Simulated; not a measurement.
## Antifluorite Rb₂S

Method: PBE (plane waves, PAW).

Numerical settings: plane-wave cutoff 500 eV, 10×10×10 k mesh, Fermi–Dirac smearing 0.05 eV, scalar-relativistic PAW data made under PBE.

Cell: relaxed at this level.

```yaml
equilibrium_volume_per_atom: 40.04 Å³/atom
lattice_parameter_a: 7.832 Å
band_gap: 1.96 eV (on the SCF k mesh)
```

Note: the volume lies 7 % above that of the published cell.

Spin–orbit coupling is not included.

Static lattice: no zero-point or thermal effects.

The result took about 40 core-seconds (a rough figure).
